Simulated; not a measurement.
MD of several systems (doped semiconductor melt) near zero pressure, cells of 64 to 64 atoms. Computed with PBE (plane waves, PAW). Every row comes from its own trajectory. The shortest first peak is the smallest among the first peaks of g(r) for the separate element pairs, dopant–dopant pairs included. The mean frequency is that of the liquid's velocity spectrum. On one frame of each DFT run, denser k-meshes moved the pressure by 0.06 to 0.13 GPa and the forces by up to 0.10 eV/Å rms.

```tsv
system	density (g/cm³)	V (Å³/atom)	shortest first peak (Å)	mean vibrational (phonon) frequency (THz)
Si15B, 2284 K	[?]	[?]	[?]	[?]
Si15P, 1887 K	2.47	19.0	2.31	5.1
GaSi15, 2400 K	2.49	20.5	2.43	4.7
Si15As, 1681 K (no melting point cited, so perhaps supercooled)	[?]	[?]	[?]	[?]
```

Q: Some entries are withheld; supply them.

A: 
- Si15As, 1681 K (no melting point cited, so perhaps supercooled), density (g/cm³): 2.68
- Si15As, 1681 K (no melting point cited, so perhaps supercooled), V (Å³/atom): 19.2
- Si15As, 1681 K (no melting point cited, so perhaps supercooled), shortest first peak (Å): 2.45
- Si15As, 1681 K (no melting point cited, so perhaps supercooled), mean vibrational (phonon) frequency (THz): 5.1
- Si15B, 2284 K, density (g/cm³): 2.36
- Si15B, 2284 K, V (Å³/atom): 19.0
- Si15B, 2284 K, shortest first peak (Å): 1.74 (B–B, from only four B atoms in the cell; Si–Si peaks at 2.47)
- Si15B, 2284 K, mean vibrational (phonon) frequency (THz): 5.4
